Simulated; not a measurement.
# What pressure 1.5 GPa does to GaMo4S8

The parent structure is GaMo4S8 (space group F-43m, No. 216; a = 9.665 Å).

Modification: cell and atoms relaxed at a pressure of 1.5 GPa.

The values are results of plane-wave PAW DFT at the PBEsol level (unnamed code 420 eV), no spin-orbit coupling, not measurements. Γ-centred 7×7×7 mesh, Fermi–Dirac width 0.05 eV.

| quantity | base | changed | shift |
|---|---|---|---|
| density | 5.22 g/cm³ | 5.30 g/cm³ | +0.074 g/cm³ |
| shortest interatomic distance | 2.282 Å | 2.271 Å | -0.011 Å |
| enthalpy H = E + PV relative to the base's energy | – | +0.16 eV/atom | – |
| band gap | zero | zero | – |

Final structure:

```xyz
13
Lattice="0.0000 4.8102 4.8102 4.8102 0.0000 4.8102 4.8102 4.8102 0.0000" Properties=species:S:1:pos:R:3 pbc="T T T"
Ga     7.2153     7.2153     7.2153
Mo     1.4156     3.3946     3.3946
Mo     1.4156     1.4156     1.4156
Mo     3.3946     3.3946     1.4156
Mo     3.3946     1.4156     3.3946
S      5.9129     3.7076     5.9129
S      8.5264     8.5264     8.5264
S      5.9043     5.9043     8.5264
S      8.5264     5.9043     5.9043
S      5.9043     8.5264     5.9043
S      5.9129     5.9129     3.7076
S      3.7076     5.9129     5.9129
S      3.7076     3.7076     3.7076
```

Load acts through the strain it causes; cell and atoms are relaxed under it. Stability against distortions was not tested. The base started in R3m and relaxed to F-43m at this level. The final runs are not spin-polarised. The cell has an odd number of electrons, so a run without spin must give a metal. Real GaMo4S8 is a Mott insulator with magnetic Mo4 clusters, so the zero gaps belong to this non-magnetic state and not to the material.
